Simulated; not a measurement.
A set of cells, compared by their density of states at the Fermi level.

Cell A: HfBN (P-6m2), 3 atoms in the cell; this is a structure built by hand that this text hasn't matched to a measured one, k-point mesh 18×18×10 on the run's own vectors.
```yaml
crystal:
  lattice:
    - [2.64524, 0.00000, 0.00000]
    - [-1.32262, 2.29085, 0.00000]
    - [0.00000, 0.00000, 7.84712]
  atoms:
    - { symbol: Hf, position: [0.00000, 0.00000, 0.00000] }
    - { symbol: B, position: [0.33333, 0.66667, 0.50000] }
    - { symbol: N, position: [0.66667, 0.33333, 0.50000] }
```

Cell B: HfBN (P6₃/mmc), 6 atoms in the cell; this is a structure built by hand that this text hasn't matched to a measured one, k-point mesh 18×18×6 on the run's own vectors.
```yaml
crystal:
  lattice:
    - [3.19476, 0.00000, 0.00000]
    - [-1.59738, 2.76674, 0.00000]
    - [0.00000, 0.00000, 6.85262]
  atoms:
    - { symbol: Hf, position: [0.00000, 0.00000, 0.00000] }
    - { symbol: B, position: [0.33333, 0.66667, 0.25000] }
    - { symbol: N, position: [0.66667, 0.33333, 0.25000] }
    - { symbol: Hf, position: [0.00000, 0.00000, 0.50000] }
    - { symbol: N, position: [0.33333, 0.66667, 0.75000] }
    - { symbol: B, position: [0.66667, 0.33333, 0.75000] }
```

All numbers come from an electronic-structure code, plane waves with PAW, its PAW set soft_1, cutoff 420 eV, 500 eV for r2SCAN. The structures are at rest with PBE; other levels are single points on them. Neutral cells; Fermi-Dirac smearing of at most 0.05 eV in the solids, energies taken to zero width. The lattices are those relaxed with PBE, so at other levels the solids can be strained, which adds to the spread. Cells are local rest points, mostly with their start's symmetry. Spin-orbit coupling is left out. A dispersion term ran beside these levels; it doesn't touch the electrons. Both spins, broadened by a Gaussian of 0.2 eV on the run's mesh.

What does r2SCAN give for the density of states at the Fermi level of each cell (states/eV per atom)?


```tsv
system	r2SCAN
A	0.52
B	0.33
```

With r2SCAN the value of A exceeds that of B by 0.19 states/eV per atom.

And at the other levels?


```csv
system,PBE
A,0.54
B,0.36
```

With PBE the value of A exceeds that of B by 0.18 states/eV per atom.
